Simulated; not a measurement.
## Ga2O3 with two functionals, pressure 30 GPa

Consider Ga2O3 (space group C2/m, No. 12; a = 12.456 Å, b = 3.083 Å, c = 5.877 Å, α = 90.00°, β = 103.70°, γ = 90.00°).

(Cell as relaxed with PBE.)

Levels (PAW, earlier PAW set): PBE (420 eV, no spin-orbit coupling); r2SCAN (500 eV, no spin-orbit coupling).

Each level relaxes its own structure.

```json
[
 {"base": "volume per atom", "PBE": "10.96 Å³", "r2SCAN": "10.50 Å³"},
 {"base": "band gap", "PBE": "2.01 eV", "r2SCAN": "3.03 eV"}
]
```

It is then changed as follows: cell and atoms relaxed at a pressure of 30 GPa. The β phase that is compressed here doesn't shrink evenly: with PBE, a falls from 12.456 to 10.602 Å while c grows from 5.877 to 6.096 Å. The space group stays C2/m, but the atoms rearrange strongly, and the shift of the gap includes this.

| quantity | PBE | r2SCAN |
|---|---|---|
| shift of the gap caused by the change | +1.02 eV | (withheld) |
| band gap | 3.04 eV | (withheld) |
| smallest direct gap | 3.06 eV | (withheld) |
| shortest interatomic distance | 1.816 Å | (withheld) |

Q: What does r2SCAN give?

A: 
- shift of the gap caused by the change, r2SCAN: +1.07 eV
- band gap, r2SCAN: 4.10 eV
- smallest direct gap, r2SCAN: 4.13 eV
- shortest interatomic distance, r2SCAN: 1.798 Å

PBE's shift of the gap caused by the change lies 0.044 eV below r2SCAN's; PBE's band gap lies 1.066 eV below r2SCAN's; PBE's smallest direct gap lies 1.07 eV below r2SCAN's; PBE's shortest interatomic distance lies 0.018 Å above r2SCAN's (1.0 %). Neither level is exact; r2SCAN is the comparison here, not a measurement.

Load acts through the strain it causes; cell and atoms are relaxed under it. Stability against distortions was not tested. No other phases were tried under pressure.
